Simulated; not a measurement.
For IrSn₂ (Fm-3m), PBEsol, DFPT electron-phonon coupling, linearised Boltzmann equation gives a transport coupling λ_tr = 0.479 and a Drude plasma energy ħω_p = 5.87 eV.

### Question
Estimate the resistivity at 300 K from the high-temperature formula ρ = 2π λ_tr k_B T / (ħ ε₀ ω_p²), and say how the full Boltzmann solution compares.

### Answer
The scattering rate is 1/τ = 2π λ_tr k_B T/ħ = 1.18e14 s⁻¹ and ω_p = 8.92e15 s⁻¹, so ρ ≈ 16.8 μΩ·cm. The Boltzmann solution gives 16.3 μΩ·cm, 0.97 times the estimate.

A metal at this level (no band gap). Only scattering by harmonic phonons is included (no impurities, grain boundaries, electron-electron scattering or thermal expansion). Spin-orbit coupling is left out, which matters with elements this heavy. Halving the electron mesh (24x24x24) moves the resistivity by up to 9 % at 300 K, the coupling by up to 1 %. Smearing 0.20 eV; phonons on a 4x4x4 q mesh, which this run doesn't test.

Formula and space group known from diffraction (Crystallography Open Database), not checked to be the room-temperature form: IrSn2 (Fm-3m).
